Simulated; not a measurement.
Step 1 of the relaxation of Be on the B site + 1 H in zinc-blende BAs, charge 0: positions (Å) and forces (eV/Å). These are PBE, PAW (plane waves to 420 eV) values and carry that method's errors. 2×2×2 shifted k-points, no spin polarisation. The relaxation began from host sites, with small random moves. Other starts of this defect can end lower.

```
65
Lattice="9.6190 0.0000 0.0000 0.0000 0.0000 -9.6190 0.0000 9.6190 0.0000" Properties=species:S:1:pos:R:3:forces:R:3 pbc="T T T"
Be    -0.0482    -0.0313    -0.0171   -0.1592    0.8951    0.9934
B      0.0597     2.4110    -2.4063   -1.1112   -0.3983    0.0472
B      2.4245     2.4496    -0.0347   -0.5500   -0.4738    1.0334
B      2.3568    -0.0084    -2.4398    1.5775    0.2938    0.5363
As     1.1578     3.6232    -1.1655    1.0164   -0.2157   -0.6634
As     1.2342     1.1516    -3.6045   -0.8698    1.0773   -0.4082
As     3.5828     1.1990    -1.1476    0.1664    0.0663   -1.1211
As     3.6083     3.6069    -3.5982   -0.0363   -0.0021   -0.0297
B     -0.0011     4.8141     0.0077    0.1354   -0.1459    0.3432
B     -0.0053     7.1549    -2.3974   -0.2309    0.4425   -0.5797
B      2.4308     7.1699     0.0309    0.5032   -0.0881    0.6341
B      2.4066     4.8056    -2.3968   -0.2819   -0.0191    0.1196
As     1.2438     8.3880    -1.1697   -0.3283   -0.4887   -0.4505
As     1.1979     6.0055    -3.6026    0.0485   -0.4626   -0.5021
As     3.6078     6.0043    -1.1976    0.3705   -0.3961    0.0760
As     3.6021     8.4093    -3.6087    0.2930    0.4215   -0.5269
B     -0.0027    -0.0048    -4.8166    0.7095   -0.3834   -0.0366
B      0.0445     2.4428    -7.2010   -0.4480   -1.0029    0.0674
B      2.4115     2.4104    -4.8111    0.0460   -0.2428    0.0122
B      2.4103    -0.0181    -7.2712    0.5560   -0.0009    0.9390
As     1.1979     3.6124    -6.0176    0.1527    0.1282    0.4988
As     1.2297     1.1809    -8.3677    0.0153    0.8173   -1.0098
As     3.6129     1.2074    -6.0166   -0.0774   -0.3809   -0.1728
As     3.6064     3.5987    -8.4196    0.1857    0.3590   -0.1278
B     -0.0032     4.8064    -4.8173   -0.1183    0.0034    0.1400
B     -0.0079     7.2292    -7.1567   -0.2092   -0.9017   -0.9462
B      2.4043     7.2150    -4.8184   -0.1394   -0.0707    0.0921
B      2.4006     4.8022    -7.2111    0.4871   -0.2036    0.2189
As     1.2038     8.3787    -6.0584    0.3985    0.9110    0.7144
As     1.2240     5.9757    -8.3739   -0.6936    0.6650   -0.2524
As     3.6122     6.0134    -6.0046   -0.1142   -0.0785   -0.1727
As     3.6653     8.4134    -8.4309   -0.7585   -0.0590    0.2268
B      4.8128     0.0009     0.0083    0.1878   -0.1153   -0.6184
B      4.8149     2.4106    -2.4005   -0.1637   -0.3283    0.1833
B      7.2655     2.4329     0.0133   -1.0832   -0.3569   -0.5809
B      7.1831    -0.0435    -2.4319    0.4351    0.6952   -0.1310
As     6.0089     3.6098    -1.1943    0.3124    0.1490    0.1006
As     6.0128     1.2113    -3.6066   -0.1287   -0.3019   -0.1554
As     8.3603     1.2012    -1.1817    0.4581    0.1466   -1.5097
As     8.4156     3.6013    -3.6003    0.4263   -0.0587   -0.1853
B      4.8129     4.8133    -0.0074   -0.0213   -0.0659    0.3200
B      4.8032     7.2202    -2.4070   -0.2520   -0.3184   -0.0999
B      7.1729     7.1854     0.0325    0.4912    0.1469   -0.7142
B      7.2195     4.8165    -2.4070    0.0447   -0.2483    0.0854
As     5.9871     8.4078    -1.2563    0.3738   -0.0625    0.9697
As     6.0156     6.0089    -3.5995   -0.0501    0.0933   -0.1489
As     8.4661     5.9787    -1.2093   -1.2825    0.4242    0.5700
As     8.4440     8.4012    -3.6582   -0.3379    0.0258    1.0885
B      4.8121     0.0023    -4.8178   -0.0777    0.2179    0.1418
B      4.8095     2.4128    -7.2183    0.1762   -0.2717   -0.1951
B      7.2200     2.4103    -4.8135    0.0277   -0.2927    0.1685
B      7.2600    -0.0372    -7.2032   -0.6682    0.3666   -0.2543
As     6.0189     3.6019    -6.0097   -0.0307    0.0511   -0.1379
As     6.0208     1.2056    -8.4759    0.4517    0.0329    1.2435
As     8.4315     1.1576    -5.9748   -0.0983    1.0435   -0.7914
As     8.4441     3.5606    -8.4427   -0.0901    1.0072    0.9370
B      4.8042     4.8100    -4.8168    0.1909   -0.0656    0.1926
B      4.8017     7.2187    -7.2145    0.3041   -0.1456    0.1734
B      7.2154     7.2179    -4.8013   -0.0994   -0.2781   -0.3267
B      7.2120     4.8112    -7.2057    0.2183   -0.2201   -0.3878
As     6.0070     8.4242    -6.0111    0.1422   -0.0575    0.0319
As     6.0081     6.0199    -8.4150   -0.2604   -0.5791    0.0880
As     8.4212     6.0082    -6.0187   -0.1145   -0.1320    0.3762
As     8.4033     8.3593    -8.4047   -0.1804   -0.3512    0.2339
H      2.1281    -2.0736    -2.0658    0.1633   -0.2163   -0.3605
```

The cell's energy here lies 1.21 eV above the relaxed end, reached after 11 steps.
